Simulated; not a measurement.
For CsCl-type NiAl, revPBE (PAW) gives:

```
Property                        Value
---------------------  --------------
lattice constant a            2.910 Å
bulk modulus B0               152 GPa
enthalpy of formation  -0.641 eV/atom
```

Question: What does r²SCAN+rVV10 (PAW) give for the same quantities?

Answer: 
- lattice constant a: 2.857 Å (decreases by 1.8 %)
- bulk modulus: 180 GPa (rises by 18 %)
- formation enthalpy: -0.670 eV/atom (moves by -0.029 eV/atom)

For comparison: lattice constant a 2.882 Å (measured, extrapolated to 0 K, zero-point anharmonic expansion removed (Haas, Tran, Blaha 2009); as tabulated in Levämäki et al. (2014), arXiv:1402.3671); bulk modulus 156 GPa (measured, room temperature, not corrected to a static lattice; as tabulated in Yamada et al. (2019), arXiv:1910.09660); formation enthalpy -0.640 ± 0.01 eV/atom (measured, 298 K, copied from a table, unchecked, no zero-point or thermal correction; as tabulated in Wang et al. (2021), doi:10.1038/s41598-021-94550-5).

Changes are worked out from the printed values.

Unless a cell is named, each level is at its own relaxed cell (revPBE 12.33, r²SCAN+rVV10 11.66 Å³/atom).

The crystal itself was run without spin with revPBE, r²SCAN+rVV10; a magnetic state was not tried in these runs.

The program's density-functional and Hartree–Fock values are scalar-relativistic unless marked +SOC, with PAW data made under PBE.

The program is a code for electronic structure.
